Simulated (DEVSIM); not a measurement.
Structure: abrupt In0.49Ga0.51P p-n junction, at 300 K.

```
layer (left to right)       material  thickness (μm)  Nd (cm⁻³)  Na (cm⁻³)  τn (s)  τp (s)
---------------------  -------------  --------------  ---------  ---------  ------  ------
1                      In0.49Ga0.51P           0.110          -     1.7e17  4.2e-8  4.2e-8
2                      In0.49Ga0.51P            6.80     2.6e16          -  4.2e-8  4.2e-8
```

Left contact: ohmic. Right contact: ohmic. Voltage is applied to the left contact. Recombination: SRH at mid-gap. Mobility is μmin + (μ − μmin)/(1 + (N/Nref)^α).

Constants are typed, rounded textbook-type inputs, not results; the design itself was drawn at random and stands for no fabricated device. Values at 300 K. The table also holds parameters that only a changed run uses.

```tsv
parameter	In0.49Ga0.51P
gap (eV)	1.89
affinity (eV)	4
permittivity	11.8
Nc (cm⁻³)	9e17
Nv (cm⁻³)	1.3e19
μn (cm²/Vs)	1500
μp (cm²/Vs)	80
μn,min	400
μp,min	15
Nref,n	2e16
Nref,p	1.5e17
αn	0.7
αp	0.8
Cn (cm⁶/s)	3e-30
Cp (cm⁶/s)	3e-30
```

DEVSIM, 1D drift-diffusion, Boltzmann statistics, complete ionisation; no tunnelling, impact ionisation, image-force lowering or self-heating.

Base results: dark forward voltage at 1 A/cm² (V) 1.458; dark forward voltage at 100 A/cm² (V) 1.596; largest field in the device at zero bias (V/cm) 110000; potential step across the device at zero bias (V) 1.686.

Question: What follows from this one change: doping Nd of layer 2 2.6e+16 → 2.6e+15 cm^-3?

Answer: dark forward voltage at 1 A/cm² little changed (1.455 V); dark forward voltage at 100 A/cm² 1.596 → 1.635 V; largest field in the device at zero bias 110000 → 38000 V/cm; potential step across the device at zero bias 1.686 → 1.627 V.

Question: What follows from this one change: doping Na of layer 1 1.7e+17 → 5.1e+17 cm^-3?

Answer: dark forward voltage at 1 A/cm² 1.458 → 1.491 V; dark forward voltage at 100 A/cm² 1.596 → 1.629 V; largest field in the device at zero bias little changed (110000 V/cm); potential step across the device at zero bias 1.686 → 1.715 V.

Question: What follows from this one change: constant mobility in place of the doping-dependent one?

Answer: dark forward voltage at 1 A/cm² 1.458 → 1.434 V; dark forward voltage at 100 A/cm² 1.596 → 1.568 V; largest field in the device at zero bias little changed (110000 V/cm); potential step across the device at zero bias little changed (1.686 V).
